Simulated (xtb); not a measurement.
xtb 6.7.1, GFN1-xTB: COc1c2ccccc2c(-c2ccc(-c3cc4cc5sc([Si](C)(C)C)cc5cc4s3)o2)c2ccccc12, 63 atoms. The geometry is a generated start, not checked to be a minimum at this level.

| Item | Result |
|---|---|
| run flags | --grad |
| method | GFN1-xTB |
| --acc | 1 (default) |
| --etemp (K) | 300 (default) |
| basis functions | 218 |
| valence electrons | 182 |

One run each on 1 thread. Values of broydamp tried: 0.02, 0.05, 0.1, 0.2, 0.4 (default), 0.6, 0.8, 1.

How does the count of SCC iterations change with broydamp, and where is it least?

Fewest SCC iterations, within one of each other: 0.2 with 13, 0.4 (default) with 12, 0.6 with 12, 0.8 with 13. The count rises to 19 at 0.02. All converge to one solution.

```tsv
broydamp	SCC iterations	end
0.02	19	same solution
0.05	17	same solution
0.1	15	same solution
0.2	13	same solution
0.4 (default)	12	same solution
0.6	12	same solution
0.8	13	same solution
1	14	same solution
```
